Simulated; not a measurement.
## Reaction energy: levels of theory

We look at the reaction energy. Reaction: EuO (gas) → Eu (bcc) + O (atom). The sign is products less reactants.

Eu (bcc, Im-3m), 1 atom in the cell; spin state with PBE: net moment 7.3 μB a cell.

An isolated O atom (triplet) in a box of 11 × 11 × 12 Å.

An isolated EuO molecule (8-fold spin state) in a box of 11 × 11 × 14 Å.

The program with PAW potentials; structures come from PBE relaxations, nuclei static, no net charge. The program runs with its default PAW set. Other levels take these structures. The lattices are those relaxed with PBE, so at other levels the solids can be strained, which adds to the spread. A dispersion term (D3(BJ), or D4 for r2SCAN) was computed beside these levels and is taken off wherever the name lacks it. The runs are scalar-relativistic, without spin-orbit coupling. Runs with 4f elements can settle in higher electronic states, so these values are less sure. Spin states are those reached from the starting moments, not proven ground states.

| Functional | value (eV) |
|---|---|
| PBE | 4.06 |
| PBE+D3(BJ) | 3.80 |
| LDA | 4.52 |
| PBEsol | 4.15 |
| RPBE | ? |
| r2SCAN+D4 | ? |

Some entries are withheld; supply them.


- RPBE, value (eV): 4.03
- r2SCAN+D4, value (eV): 3.69

The levels span 0.83 eV, from r2SCAN+D4 (3.69) to LDA (4.52).

Rough cost of one single point on Eu (bcc), against PBEsol's on the same shared machine and with each level's own mesh and cutoff: r2SCAN about 5 times.
